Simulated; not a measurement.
CsPbBr3: response to strain

Base system: CsPbBr$_{3}$ in the cubic perovskite structure (space group Pm-3m, No. 221; a = 5.872 Å). Axes: x, y, z lie along the cube axes.

Strains are applied to the cell and any free atomic positions relax; under biaxial strain the out-of-plane vector relaxes too.

All numbers come from PBEsol, no SOC.

```csv
"biaxial strain, plane normal [001], relaxed out of plane (%)",band gap (eV)
-3,0.98
-2.4,1.08
-1.8,1.18
-1.2,?
-0.6,1.35
0,1.43
```

Task: Fit E_g = E₀ + Dε (ε in %) to the rows shown and predict the withheld row.

Result: Least squares on the printed values gives E₀ = 1.44 eV, D = 149 meV per % of strain (largest residual 0.01 eV); this predicts 1.26 eV, and the run gives 1.27 eV, in agreement.

With Pb present, leaving out spin-orbit coupling can change the band edges. Stability against distortions was not tested. Many cubic perovskites are stable only at high temperature; tilts and polar distortions were not tested. This is not the structure that CsPbBr3 has at room temperature and ambient pressure.
